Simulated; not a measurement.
The slab is wurtzite AlN(10-10), 3x2 cell, 3 double layers, lowest double layer fixed; cell 9.3 x 10.0 Å; about 6 Å thick over its heavy atoms, 24 atoms held. Computed with PBE-D3(BJ) (plane waves to 420 eV, PAW). Sampling: 1x1x1 k points. The slab states were run without spin polarisation. A thicker slab, a larger cell or a denser mesh can move such energies by a tenth of an eV or more. Energies are static: no zero-point or thermal part. Relaxed states are local minima reached from one prepared geometry each.

Two relaxed structures of one slab, which carries what is left from the product of an earlier step (H2O dissociates at its O-H bond, O on Al and H on N (to an N site 1.8 Å from the first)). First:

```
atom    x (Å)  y (Å)  z (Å)
------  -----  -----  -----
Al(14)  1.523  7.410  6.403
N(24)   3.114  1.884  7.198
N(36)   3.114  6.821  7.226
Al(37)  3.114  4.900  7.310
Al(38)  4.705  7.410  6.403
O(a0)   3.114  4.550  9.011
H(a1)   3.114  7.076  8.221
H(a2)   3.114  3.601  9.209
```

Second:

```
atom    x (Å)  y (Å)  z (Å)
------  -----  -----  -----
Al(14)  1.517  7.410  6.395
N(24)   3.114  1.871  7.165
N(36)   3.114  6.835  7.213
Al(37)  3.115  4.906  7.335
Al(38)  4.712  7.410  6.395
O(a0)   3.124  4.487  9.020
H(a1)   3.084  5.145  9.722
H(a2)   3.116  7.139  8.194
```

**Question.** Which bonds form, break or change markedly between them, and what is the energy change?

**Answer.** 
```tsv
pair	first (Å)	second (Å)	change
N(36)-H(a1)	1.03	3.02	breaks
N(36)-H(a2)	3.78	1.03	forms
O(a0)-H(a1)	2.65	0.96	forms
O(a0)-H(a2)	0.97	2.78	breaks
```
Energy change +0.24 eV.
